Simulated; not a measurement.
Thickness series in HfS2

Start from HfS$_{2}$ in the CdI2 type structure (space group P-3m1, No. 164; a = 3.6057 Å, c = 5.7676 Å; layered, stacked along the Cartesian z axis).

Free-standing slabs (3 atom(s) a layer) normal to the stacking axis with 15 Å of vacuum; in-plane cell relaxed.

Calculations: PBE-D3(BJ)/PAW, scalar-relativistic without spin-orbit coupling.

Candidates:
(a) 2 layers
(b) 3 layers
(c) 1 layer

For the base:

```
Item       Result
--------  -------
Band gap  0.85 eV
```

### Question
Order them by band gap, lowest first.

### Answer
(b) 3 layers (1.09 eV), (a) 2 layers (1.13 eV), (c) 1 layer (1.21 eV)

With Hf present, leaving out spin-orbit coupling can change the band edges. No phonon test of stability was made.
